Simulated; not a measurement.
**SnTe with two functionals, uniaxial stress, 3 GPa tension along x**

Take SnTe in the rock salt structure (space group Fm-3m, No. 225; a = 6.4093 Å) as the base. Axes: x, y, z lie along the cube axes.

(Cell as relaxed with PBE.)

Levels (PAW, earlier PAW set): PBE (420 eV, scalar-relativistic without spin-orbit coupling); r2SCAN (500 eV, no SOC).

Each level relaxes its own structure.

```json
[
 {"base": "volume per atom", "PBE": "32.91 Å³", "r2SCAN": "32.33 Å³"},
 {"base": "lattice parameter a", "PBE": "6.409 Å", "r2SCAN": "6.371 Å"},
 {"base": "band gap", "PBE": "0.05 eV", "r2SCAN": "0.13 eV"}
]
```

Modification: uniaxial stress, 3 GPa tension along x, with the cell and atoms free to relax against it.

```json
[
 {"quantity": "energy relative to the base (free energy F)", "PBE": "+11 meV/atom", "r2SCAN": "…"},
 {"quantity": "secant Young's modulus along x", "PBE": "93 GPa", "r2SCAN": "…"},
 {"quantity": "shortest interatomic distance", "PBE": "3.201 Å", "r2SCAN": "…"}
]
```

Question: Predict the r2SCAN column.

Answer: 
- energy relative to the base (free energy F), r2SCAN: +9.2 meV/atom
- secant Young's modulus along x, r2SCAN: 110 GPa
- shortest interatomic distance, r2SCAN: 3.183 Å

PBE's energy relative to the base lies 1.5 meV/atom above r2SCAN's; PBE's secant Young's modulus along x lies 12.0 GPa below r2SCAN's; PBE's shortest interatomic distance lies 0.018 Å above r2SCAN's (0.6 %). Neither level is exact; r2SCAN is the comparison here, not a measurement.

With Te present, leaving out spin-orbit coupling can change the band edges. Load acts through the strain it causes; cell and atoms are relaxed under it. Beyond what the load breaks, stability against distortions was not tested. A zero or small gap of SnTe can be the functional's error rather than a property of the material.
